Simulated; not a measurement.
Start from SnO₂ (space group P4_2/nmc, No. 137; a = 3.5578 Å, c = 5.4027 Å; a hypothetical phase, not in the database extracts checked).

The change: a hydrostatic pressure of 0.3 GPa.

Levels (PAW): PBEsol (420 eV, no SOC); PBEsol+SOC (420 eV, spin-orbit coupling included).

The geometry is relaxed with PBEsol.

| Item | Value |
|---|---|
| PBEsol width of the top valence band | 1.33 eV |
| PBEsol gap character | indirect, M → Γ |
| PBEsol pressure | 0.29 GPa |
| PBEsol lowest conduction level above the VBM at special points | Γ 0.94 eV; Z 3.51 eV; X 4.55 eV; R 4.83 eV |

What does PBEsol+SOC give at this geometry for the width of the top valence band, gap character, pressure and lowest conduction level above the VBM at special points?

The width of the top valence band is still 1.33 eV; the gap character remains indirect, M → Γ; the pressure drops by 0.06 GPa to 0.23 GPa; the lowest conduction level above the VBM at special points becomes Γ 0.95 eV; Z 3.51 eV; X 4.55 eV; R 4.83 eV (PBEsol: Γ 0.94 eV; Z 3.51 eV; X 4.55 eV; R 4.83 eV).

Single points use the geometry relaxed with PBEsol. The spin-orbit shifts are approximate. Load acts through the strain it causes; cell and atoms are relaxed under it. No phonon test of stability was made. No dispersion term is included in the PBEsol runs.
